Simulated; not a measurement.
The reference is CdSe in the zinc blende structure (space group F-43m, No. 216; a = 6.196 Å).

(Cell as relaxed with PBE.)

Levels (PAW, earlier PAW set): PBE (420 eV, spin-orbit coupling left out); PBEsol (420 eV, no spin-orbit coupling).

Each level relaxes its own structure.

| base | PBE | PBEsol |
|---|---|---|
| volume per atom | 29.74 Å³ | 28.12 Å³ |
| lattice parameter a | 6.196 Å | 6.082 Å |
| band gap | 0.49 eV | 0.48 eV |

It is then changed as follows: every Cd is replaced by Hg, then cell and atoms are relaxed.

| quantity | PBE | PBEsol |
|---|---|---|
| band gap | zero | (withheld) |
| shortest interatomic distance | 2.710 Å | (withheld) |

Problem. Given the PBE results, estimate those of PBEsol.

Solution. 
- band gap, PBEsol: zero
- shortest interatomic distance, PBEsol: 2.656 Å

PBE's shortest interatomic distance lies 0.0550 Å above PBEsol's (2.1 %); the two agree on the band gap. Neither level is exact; PBEsol is the comparison here, not a measurement.

With Hg present, leaving out spin-orbit coupling can change the band edges. No phonon test of stability was made. The final runs are not spin-polarised. A zero or small gap of HgSe can be the functional's error rather than a property of the material.
